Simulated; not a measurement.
Start from HfO$_{2}$ in the fluorite structure (space group Fm-3m, No. 225).

```yaml
crystal:
  lattice:
    - [0.00000, 2.54878, 2.54878]
    - [2.54878, 0.00000, 2.54878]
    - [2.54878, 2.54878, 0.00000]
  atoms:
    - { symbol: Hf, position: [0.00000, 0.00000, 0.00000] }
    - { symbol: O, position: [0.25000, 0.25000, 0.25000] }
    - { symbol: O, position: [0.75000, 0.75000, 0.75000] }
```

Cartesian axes are those of the cell as printed.

Calculations: DFT with PBE, PAW potentials and a 420 eV plane-wave cutoff, no SOC.

Now apply this change: the cell is stretched by 2.00 % along z with no lateral relaxation, atoms relaxed at fixed cell.

Problem. Predict the stress tensor and what it implies for the stiffness.

Solution. Stress of the strained cell less that of the base (GPa, compression positive):
```
  -1.75    0.00    0.00
   0.00   -1.75    0.00
   0.00    0.00  -10.47
```

Then −Δσ_ii/ε with ε = 0.0200 gives secant stiffness values (nonlinear terms included at this strain): C33 ≈ 524 GPa, C13 ≈ 87 GPa and C23 ≈ 87 GPa.

As a check, the harmonic strain energy −½ V₀ Δσ:ε is 7.2 meV/atom; the computed energy rise is 7.3 meV/atom.

Stability against distortions was not tested. This is not the structure that HfO2 has at room temperature and ambient pressure.
